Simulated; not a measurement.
A set of related cells and their work function (top / bottom face where they differ).

Cell A: a slab of W (bcc, Im-3m) cut along (100), 28 atoms, square cell of 6.37 Å (40.5 Å²), symmetry P4/mmm, 9.2 Å thick under 16 Å of vacuum, in-plane vectors held at the crystal's; planes from bottom to top: W4 × 7; all atoms within 0.5 Å of the crystal's sites, so no reconstruction; spin state with PBE: run without spin, k-point mesh 6×6×1.
```xyz
28
Lattice="6.3674 0.0000 0.0000 0.0000 6.3674 0.0000 0.0000 0.0000 25.5511" Properties=species:S:1:pos:R:3 pbc="T T T"
W      0.0000     0.0000     8.1561
W      3.1837     0.0000     8.1561
W      0.0000     3.1837     8.1561
W      3.1837     3.1837     8.1561
W      1.5919     1.5919     9.5702
W      4.7756     1.5919     9.5702
W      1.5919     4.7756     9.5702
W      4.7756     4.7756     9.5702
W      0.0000     0.0000    11.1977
W      3.1837     0.0000    11.1977
W      0.0000     3.1837    11.1977
W      3.1837     3.1837    11.1977
W      1.5919     1.5919    12.7756
W      4.7756     1.5919    12.7756
W      1.5919     4.7756    12.7756
W      4.7756     4.7756    12.7756
W      0.0000     0.0000    14.3534
W      3.1837     0.0000    14.3534
W      0.0000     3.1837    14.3534
W      3.1837     3.1837    14.3534
W      1.5919     1.5919    15.9809
W      4.7756     1.5919    15.9809
W      1.5919     4.7756    15.9809
W      4.7756     4.7756    15.9809
W      0.0000     0.0000    17.3950
W      3.1837     0.0000    17.3950
W      0.0000     3.1837    17.3950
W      3.1837     3.1837    17.3950
```

Cell B: a slab of W (bcc, Im-3m) cut along (100), 32 atoms, square cell of 6.37 Å (40.5 Å²), symmetry P4mm, 11.6 Å thick under 17 Å of vacuum, in-plane vectors held at the crystal's; planes from bottom to top: W4 × 6 | W4O2 | Zr2; added, foreign or displaced atoms, above the top plane and within the planes: two times ZrO bound through O to 5 W at 2.01–2.25 Å; spin state with PBE: run without spin, k-point mesh 6×6×1.
```yaml
crystal:
  lattice:
    - [6.36741, 0.00000, 0.00000]
    - [0.00000, 6.36741, 0.00000]
    - [0.00000, 0.00000, 28.31736]
  atoms:
    - { symbol: W, position: [0.00000, 0.00000, 0.28946] }
    - { symbol: W, position: [0.50000, 0.00000, 0.28946] }
    - { symbol: W, position: [0.00000, 0.50000, 0.28946] }
    - { symbol: W, position: [0.50000, 0.50000, 0.28946] }
    - { symbol: W, position: [0.25000, 0.25000, 0.33889] }
    - { symbol: W, position: [0.75000, 0.25000, 0.33919] }
    - { symbol: W, position: [0.25000, 0.75000, 0.33919] }
    - { symbol: W, position: [0.75000, 0.75000, 0.33889] }
    - { symbol: W, position: [0.00000, 0.00000, 0.39664] }
    - { symbol: W, position: [0.50000, 0.00000, 0.39664] }
    - { symbol: W, position: [0.00000, 0.50000, 0.39664] }
    - { symbol: W, position: [0.50000, 0.50000, 0.39664] }
    - { symbol: W, position: [0.25000, 0.25000, 0.45138] }
    - { symbol: W, position: [0.75000, 0.25000, 0.45290] }
    - { symbol: W, position: [0.25000, 0.75000, 0.45290] }
    - { symbol: W, position: [0.75000, 0.75000, 0.45138] }
    - { symbol: W, position: [0.00000, 0.00000, 0.50846] }
    - { symbol: W, position: [0.50000, 0.00000, 0.50846] }
    - { symbol: W, position: [0.00000, 0.50000, 0.50846] }
    - { symbol: W, position: [0.50000, 0.50000, 0.50846] }
    - { symbol: W, position: [0.25000, 0.25000, 0.55915] }
    - { symbol: W, position: [0.75000, 0.25000, 0.56915] }
    - { symbol: W, position: [0.25000, 0.75000, 0.56915] }
    - { symbol: W, position: [0.75000, 0.75000, 0.55915] }
    - { symbol: W, position: [0.00000, 0.00000, 0.62593] }
    - { symbol: W, position: [0.50000, 0.00000, 0.62593] }
    - { symbol: W, position: [0.00000, 0.50000, 0.62593] }
    - { symbol: W, position: [0.50000, 0.50000, 0.62593] }
    - { symbol: Zr, position: [0.25000, 0.25000, 0.70030] }
    - { symbol: Zr, position: [0.75000, 0.75000, 0.70030] }
    - { symbol: O, position: [0.25000, 0.25000, 0.62996] }
    - { symbol: O, position: [0.75000, 0.75000, 0.62996] }
```

Cell C: a slab of W (bcc, Im-3m) cut along (100), 32 atoms, square cell of 6.37 Å (40.5 Å²), symmetry P4mm, 13.2 Å thick under 16 Å of vacuum, in-plane vectors held at the crystal's; planes from bottom to top: W4 × 7 | Zr2 | O2; added, foreign or displaced atoms, above the top plane: two times ZrO bound through Zr to 4 W at 3.11 Å; spin state with PBE: run without spin, k-point mesh 6×6×1.
```yaml
crystal:
  lattice:
    - [6.36741, 0.00000, 0.00000]
    - [0.00000, 6.36741, 0.00000]
    - [0.00000, 0.00000, 29.27298]
  atoms:
    - { symbol: W, position: [0.00000, 0.00000, 0.27800] }
    - { symbol: W, position: [0.50000, 0.00000, 0.27800] }
    - { symbol: W, position: [0.00000, 0.50000, 0.27800] }
    - { symbol: W, position: [0.50000, 0.50000, 0.27800] }
    - { symbol: W, position: [0.25000, 0.25000, 0.32617] }
    - { symbol: W, position: [0.75000, 0.25000, 0.32615] }
    - { symbol: W, position: [0.25000, 0.75000, 0.32615] }
    - { symbol: W, position: [0.75000, 0.75000, 0.32617] }
    - { symbol: W, position: [0.00000, 0.00000, 0.38190] }
    - { symbol: W, position: [0.50000, 0.00000, 0.38190] }
    - { symbol: W, position: [0.00000, 0.50000, 0.38190] }
    - { symbol: W, position: [0.50000, 0.50000, 0.38190] }
    - { symbol: W, position: [0.25000, 0.25000, 0.43565] }
    - { symbol: W, position: [0.75000, 0.25000, 0.43577] }
    - { symbol: W, position: [0.25000, 0.75000, 0.43577] }
    - { symbol: W, position: [0.75000, 0.75000, 0.43565] }
    - { symbol: W, position: [0.00000, 0.00000, 0.48979] }
    - { symbol: W, position: [0.50000, 0.00000, 0.48979] }
    - { symbol: W, position: [0.00000, 0.50000, 0.48979] }
    - { symbol: W, position: [0.50000, 0.50000, 0.48979] }
    - { symbol: W, position: [0.25000, 0.25000, 0.54495] }
    - { symbol: W, position: [0.75000, 0.25000, 0.54471] }
    - { symbol: W, position: [0.25000, 0.75000, 0.54471] }
    - { symbol: W, position: [0.75000, 0.75000, 0.54495] }
    - { symbol: W, position: [0.00000, 0.00000, 0.59533] }
    - { symbol: W, position: [0.50000, 0.00000, 0.59533] }
    - { symbol: W, position: [0.00000, 0.50000, 0.59533] }
    - { symbol: W, position: [0.50000, 0.50000, 0.59533] }
    - { symbol: Zr, position: [0.25000, 0.25000, 0.66838] }
    - { symbol: Zr, position: [0.75000, 0.75000, 0.66838] }
    - { symbol: O, position: [0.25000, 0.25000, 0.72801] }
    - { symbol: O, position: [0.75000, 0.75000, 0.72801] }
```

Cell D: a slab of W (bcc, Im-3m) cut along (100), 32 atoms, square cell of 6.37 Å (40.5 Å²), symmetry P4mm, 11.1 Å thick under 16 Å of vacuum, in-plane vectors held at the crystal's; planes from bottom to top: W4 × 6 | W4O2 | Zr2; added, foreign or displaced atoms, above the top plane and within the planes: two times Zr bound to 4 W at 2.80 Å; two times O bound to 5 W at 2.04–2.27 Å; spin state with PBE: run without spin, k-point mesh 6×6×1.
```xyz
32
Lattice="6.3674 0.0000 0.0000 0.0000 6.3674 0.0000 0.0000 0.0000 27.4120" Properties=species:S:1:pos:R:3 pbc="T T T"
W      0.0000     0.0000     8.1660
W      3.1837     0.0000     8.1660
W      0.0000     3.1837     8.1660
W      3.1837     3.1837     8.1660
W      1.5919     1.5919     9.5742
W      4.7756     1.5919     9.5732
W      1.5919     4.7756     9.5732
W      4.7756     4.7756     9.5742
W      0.0000     0.0000    11.2070
W      3.1837     0.0000    11.2070
W      0.0000     3.1837    11.2070
W      3.1837     3.1837    11.2070
W      1.5919     1.5919    12.7826
W      4.7756     1.5919    12.7688
W      1.5919     4.7756    12.7688
W      4.7756     4.7756    12.7826
W      0.0000     0.0000    14.3776
W      3.1837     0.0000    14.3776
W      0.0000     3.1837    14.3776
W      3.1837     3.1837    14.3776
W      1.5919     1.5919    16.0503
W      4.7756     1.5919    15.8641
W      1.5919     4.7756    15.8641
W      4.7756     4.7756    16.0503
W      0.0000     0.0000    17.6459
W      3.1837     0.0000    17.6459
W      0.0000     3.1837    17.6459
W      3.1837     3.1837    17.6459
Zr     1.5919     1.5919    19.3122
Zr     4.7756     4.7756    19.3122
O      1.5919     4.7756    17.9072
O      4.7756     1.5919    17.9072
```

Plane-wave PAW calculations with the program, its default PAW set, cutoff 420 eV, 500 eV for r2SCAN. The structures are at rest with PBE, within the held lattices; other levels are single points on them. Neutral cells; Fermi-Dirac smearing of at most 0.10 eV in the solids, energies taken to zero width. The lattices are those relaxed with PBE, so at other levels the solids can be strained, which adds to the spread. Larger cells are relaxed from a start prepared with the learned potential CHGNet, on a coarser mesh till forces fall under 0.03 eV/Å, which some starts already meet. Cells are local rest points, mostly with their start's symmetry. The runs are scalar-relativistic, without spin-orbit coupling. No Hubbard U is applied. Values are for these cell sizes. A dispersion term ran beside these levels; it doesn't touch the electrons. Vacuum level less Fermi level; the slabs are metallic.

**Question.** Give the work function (top / bottom face where they differ) (eV) at the level PBE, cell by cell.

**Answer.** 
| cell | PBE |
|---|---|
| A | 4.11 |
| B | 2.49 / 4.10 |
| C | 7.70 / 4.09 |
| D | 2.60 / 4.11 |

With PBE the top face's value is lowest for B and highest for C.

**Question.** How do the other levels compare?

**Answer.** 
```json
[
 {"cell": "A", "r2SCAN": "4.07"},
 {"cell": "B", "r2SCAN": "2.46 / 4.06"},
 {"cell": "C", "r2SCAN": "7.93 / 4.05"},
 {"cell": "D", "r2SCAN": "2.56 / 4.08"}
]
```

With r2SCAN the top face's value is lowest for B and highest for C.
